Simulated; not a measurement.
For WCl₆ (R-3, No. 148), LDA (PAW) gives:

```
Item                   Result
-------------------  --------
lattice constant a    5.865 Å
lattice parameter c  15.985 Å
```

### Question
What does r²SCAN-D4 (plane waves, PAW) give for the same quantities?

### Answer

- lattice constant a: 6.126 Å (grows by 4.5 %)
- lattice parameter c: 16.800 Å (increases by 5.1 %)

Changes are worked out from the printed values.

Unless a cell is named, each level is at its own relaxed cell (LDA 22.68, r²SCAN-D4 26.00 Å³/atom).

Levels without +SOC leave out spin–orbit coupling, which shifts energies and cells of such heavy elements.

The program's density-functional and Hartree–Fock values are scalar-relativistic unless marked +SOC, with PAW data made under PBE.

The program is a code for electronic structure.
